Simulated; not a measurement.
**bcc Ta (0 0 1) on zinc-blende InSb (0 0 1) (film strained to the substrate, started from cuts of the bulks and a machine-learned relaxation; slabs In4Sb4 and Ta12, which can lie off the formulas)**

A periodic stack without vacuum, bcc Ta (0 0 1) on zinc-blende InSb (0 0 1) (film strained to the substrate, started from cuts of the bulks and a machine-learned relaxation; slabs In4Sb4 and Ta12, which can lie off the formulas): substrate slab In4Sb4, film Ta12, surface cells [[1, 0], [1, 1]] and [[-1, 1], [-1, -1]], film strained by 0.0 and 0.0 %, outermost planes Sb/In and Ta/Ta as cut, which need not be the usual terminations and can put a slab off its formula.

The start was prepared with a machine-learned potential, and the result is one local minimum, with the in-plane cell held and forces under 0.04 eV/Å; the Ta film stays close to bcc, but the thin InSb slab has rearranged and is no longer zinc-blende throughout: at each interface its outermost In and Sb atoms lie nearly in one plane.

Calculation: PBE (plane waves to 420 eV, PAW). No spin–orbit coupling; the runs are not spin-polarised. Its k-point mesh 7×7×1, Fermi–Dirac width 0.05 eV.

interface area: 22.0 Å²
period: 21.44 Å
heights between the nearest atoms of the two slabs at the two interfaces: 1.73 and 1.75 Å
In–Ta contacts across the interfaces within 1.22 times the sum of covalent radii: 10, mean 3.18 Å
Sb–Ta contacts across the interfaces within 1.22 times the sum of covalent radii: 10, mean 2.99 Å

```yaml
crystal:
  lattice:
    - [4.69341, -0.00056, 0.01637]
    - [-0.00010, 4.68873, 0.21204]
    - [1.60532, -0.95217, 21.42254]
  atoms:
    - { symbol: In, position: [0.69852, 0.04121, 0.23334] }
    - { symbol: In, position: [0.93522, 0.54107, 0.06585] }
    - { symbol: In, position: [0.65944, 0.54636, 0.50253] }
    - { symbol: In, position: [0.45991, 0.54069, 0.38048] }
    - { symbol: Sb, position: [0.02544, 0.54123, 0.19509] }
    - { symbol: Sb, position: [0.44527, 0.04085, 0.05200] }
    - { symbol: Sb, position: [0.13932, 0.04527, 0.51356] }
    - { symbol: Sb, position: [0.21705, 0.04094, 0.32674] }
    - { symbol: Ta, position: [0.58639, 0.54463, 0.66599] }
    - { symbol: Ta, position: [0.08399, 0.04423, 0.66629] }
    - { symbol: Ta, position: [0.60840, 0.04597, 0.59421] }
    - { symbol: Ta, position: [0.11577, 0.54480, 0.59420] }
    - { symbol: Ta, position: [0.53027, 0.54287, 0.82287] }
    - { symbol: Ta, position: [0.03001, 0.04264, 0.82267] }
    - { symbol: Ta, position: [0.55808, 0.04386, 0.74188] }
    - { symbol: Ta, position: [0.05894, 0.54355, 0.74175] }
    - { symbol: Ta, position: [0.47796, 0.54133, 0.97032] }
    - { symbol: Ta, position: [0.97762, 0.04142, 0.97044] }
    - { symbol: Ta, position: [0.50333, 0.04221, 0.89831] }
    - { symbol: Ta, position: [0.00341, 0.54195, 0.89845] }
```
